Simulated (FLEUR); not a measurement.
FLEUR run on YP (Fm-3m, 2 atoms in the cell): self-consistent single point.

Method of the run: LDA (Perdew-Zunger), all-electron FLAPW (FLEUR), scalar-relativistic valence run with FLEUR.

The change in words: lattice scaled by 0.98. Reference geometry:
```
YP
1.0
    0.00000     2.84070     2.84070
    2.84070     0.00000     2.84070
    2.84070     2.84070     0.00000
Y P
1 1
Direct
  0.00000   0.00000   0.00000
  0.50000   0.50000   0.50000
```

Reference input (self-consistent single point, DFT, LDA (Perdew-Zunger), all-electron FLAPW (FLEUR), scalar-relativistic valence): Kmax = 4.1 1/bohr; GmaxXC = 16.4 1/bohr; xcFunctional = pz; jspins = 1; l_soc = F; mode = gauss; fermiSmearingEnergy = 0.00999582 Htr; mesh (inpgen div1-3) = 13 13 13; inpgen gamma flag = false; Gmax = 16.4 1/bohr; numbands = 0; maxIterBroyd = 15. This run's input differs from it in these lines:

```diff
@@ -3,5 +3,5 @@
 &input film=f /
-0.0000000000 2.8407050000 2.8407050000
-2.8407050000 0.0000000000 2.8407050000
-2.8407050000 2.8407050000 -0.0000000000
+-0.0000000000 2.7838910000 2.7838910000
+2.7838910000 -0.0000000000 2.7838910000
+2.7838910000 2.7838910000 -0.0000000000
 1.8897261246
@@ -44,5 +44,5 @@
          <bravaisMatrix>
-            <row-1>    0.0000000000000000     5.3681544507818426     5.3681544507818426</row-1>
-            <row-2>    5.3681544507818426     0.0000000000000000     5.3681544507818426</row-2>
-            <row-3>    5.3681544507818426     5.3681544507818426     0.0000000000000000</row-3>
+            <row-1>    0.0000000000000000     5.2607915507388183     5.2607915507388183</row-1>
+            <row-2>    5.2607915507388183     0.0000000000000000     5.2607915507388183</row-2>
+            <row-3>    5.2607915507388183     5.2607915507388183     0.0000000000000000</row-3>
          </bravaisMatrix>
```

Log, with long lists cut:

```
 Iteration:     1   Distance:       7.12651655 me/bohr^3
 Iteration:     2   Distance:       6.32951190 me/bohr^3
 Iteration:     3   Distance:       2.67608511 me/bohr^3
 Iteration:     4   Distance:       1.62618797 me/bohr^3
 Iteration:     5   Distance:       0.52117726 me/bohr^3
   [... 5 lines left out ...]
 Iteration:    11   Distance:       0.00192406 me/bohr^3
 Iteration:    12   Distance:       0.00032199 me/bohr^3
 Iteration:    13   Distance:       0.00003949 me/bohr^3
 Iteration:    14   Distance:       0.00000628 me/bohr^3
 Run finished successfully
 Stop message:
   Structural relaxation: Done

[file out, last iteration]
             iter=     15
[...]
          total density-effective poten   -6.0117670378E+03
          total charge density-energy d   -1.2804113685E+02
 Updated energy parameters for spin:           1
[...]
 fermi energy and band-weighting factors:

[...]
FERMIE:
          first approx. to ef    (T=0)  :   0.312928 htr   (energy of the highest occ. eigenvalue)
          number of occ. states  (T=0)  :        670
          first approx. to seigv (T=0)  :  -4.002953 htr
          sum of weights of occ. states :   8.010469
          sum of semicore charge        :   0.000000 e
          fermi energy=   0.31142 har   work function=  -8.47407 ev
          number of valence electrons=  16.00000
     band-weighting factor for spin=    1
   [... lines left out ...]
          total moment                 =     0.00000
 Direct bandgap for spin            1 :    7.3908497148276742E-003  Htr
 ---->    free energy=                     -3723.0633273976 htr
   [... lines left out ...]
      extrapolation for T->0
 ---->    total electron energy=           -3723.0633273976 htr
 ***** TOTAL FORCES ON ATOMS *****
 TOTAL FORCE FOR ATOM TYPE=  1  X=  0.000   Y=  0.000   Z=  0.000
                       FX_TOT= 0.000000 FY_TOT= 0.000000 FZ_TOT= 0.000000
 TOTAL FORCE FOR ATOM TYPE=  2  X=  5.261   Y=  5.261   Z=  5.261
                       FX_TOT= 0.000000 FY_TOT= 0.000000 FZ_TOT= 0.000000
 Structural relaxation: Done
```

The run converged in 14 iterations. FLEUR gives forces in its relaxation mode, with a further iteration, so its stop message speaks of a relaxation. Against the reference run the total energy drops by 25.5 meV/atom.

The starting cell comes from a database of computed structures (which also holds hypothetical and non-ambient phases and stackings), without a prior relaxation at this level. For this run, on top of that: lattice scaled by 0.98. Values depend on the basis (sphere radii, cutoffs, local orbitals), which need not be converged. The log's line on a gap gives a spacing of levels on this mesh, which the program prints for metals too.

Cost on one core of a shared machine: roughly 90 s.
